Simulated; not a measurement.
```
Pt
1.0
    2.79140     0.00000     0.00000
   -1.39570     2.41742     0.00000
    0.00000     0.00000    27.93976
Pt
12
Direct
  0.00000   0.00000   0.00054
  0.66667   0.33333   0.08388
  0.33333   0.66667   0.16612
  0.00000   0.00000   0.24946
  0.33333   0.66667   0.33388
  0.00000   0.00000   0.41722
  0.66667   0.33333   0.49945
  0.33333   0.66667   0.58279
  0.66667   0.33333   0.66721
  0.33333   0.66667   0.75055
  0.00000   0.00000   0.83278
  0.66667   0.33333   0.91612
```

Computed with PBE (plane waves to 420 eV, PAW). Spin–orbit coupling is left out. Its k-point mesh 27×27×4, Fermi–Dirac width 0.1 eV.

Which polytype is this, and how does it compare with the cubic form?

Pt 12R (hcch), stacking ACBABACBCBAC, hexagonality 50 %, space group R-3m (a stacking that need not occur in nature); +30 meV/atom against 3C, layer spacing over a = 0.8341 (ideal 0.8165).
